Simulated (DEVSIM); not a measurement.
Device: Pt/Ta2O5/p-GaAs capacitor, at 300 K.

Layer 1 from the left is Ta2O5, thickness (nm) 7.30. Layer 2 from the left is GaAs, thickness (nm) 1300, Na (cm⁻³) 2.3e17.

Metal gate on the left, work function 5.6 eV. Fixed charge at the semiconductor interface -8.78e12 cm⁻² (in units of +e); interface traps 5.2e11 cm⁻² eV⁻¹, uniform in energy, neutral level at 0.5 of the gap above the valence band.

The device is made up for the run: typed textbook-type constants, with dimensions and the other settings drawn at random. Values at 300 K.

Ta2O5: gap (eV) 4.4, affinity (eV) 3.3, permittivity 24. GaAs: gap (eV) 1.424, affinity (eV) 4.07, permittivity 12.9, Nc (cm⁻³) 4.7e17, Nv (cm⁻³) 9e18.

Model (solved in DEVSIM): 1D Poisson equation in equilibrium, Boltzmann statistics, complete ionisation; no quantum confinement or tunnelling. Metal contacts follow the ideal Schottky-Mott rule: no Fermi-level pinning, no interface dipoles.

What does the simulation give for the flat-band voltage?

flat-band voltage 0.67 V.
